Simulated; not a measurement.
```
CELL_PARAMETERS angstrom
      3.75069    -2.16546    -6.41170
     -3.75069     6.49639     0.00000
      3.75069    -2.16546     6.41170
ATOMIC_POSITIONS crystal
  Al 0.11456 0.34096 0.23296
  B  0.03648 0.68453 0.31603
  B  0.03619 0.00252 0.31628
  B  0.52496 0.34290 0.82632
  B  0.54690 0.65932 0.78684
  B  0.54712 0.00902 0.78653
  B  0.95618 0.32896 0.69934
  B  0.95610 0.66041 0.69942
  B  0.94443 0.98970 0.70111
  B  0.45276 0.32679 0.20759
  B  0.45279 0.66740 0.20753
  B  0.45938 0.99515 0.19707
  N  0.79030 0.32776 0.53137
  N  0.78592 0.66089 0.53652
  N  0.78597 0.99538 0.53644
  N  0.26755 0.32905 0.05669
  N  0.29010 0.66120 0.03116
  N  0.29002 0.99392 0.03126
  N  0.24271 0.31916 0.45254
  N  0.24344 0.71100 0.45199
  N  0.18087 0.01217 0.50903
  N  0.70124 0.34635 0.98675
  N  0.70110 0.67616 0.98684
  N  0.68818 0.96340 0.90401
```

Spin-polarised, with starting moments of sign Al+ B0 B0 B0 B0 B0 B0 B0 B0 B0 B0 B0 N0 N0 N0 N0 N0 N0 N+ N+ N0 N0 N0 N+.

Level of theory: plane-wave PAW DFT at the PBEsol-D3(BJ) level (unnamed code 420 eV), no spin-orbit coupling. k-mesh 6×6×6 (Γ-centred); smearing 0.01 eV (Fermi–Dirac).

Problem. Predict the gap of the supercell.

Solution. 3.06 eV.

Problem. What is the computed total moment of the cell?

Solution. 0.0 μB.

Problem. The atoms were relaxed with the cell held at that of pure h-BN. What pressure does the calculation give?

Solution. 7.6 GPa.

The cell is small, so the values are those of an ordered compound at a high defect concentration; dilute-limit values will differ. Al has as many valence electrons as the B it replaces, so the cell stays a closed-shell insulator and the starting moments vanish. The cell was made from BN in the h-BN type structure (space group P6_3/mmc, No. 194; layered, stacked along the Cartesian z axis) by this change: Al on a B site. The run was spin-polarised and ended non-magnetic.
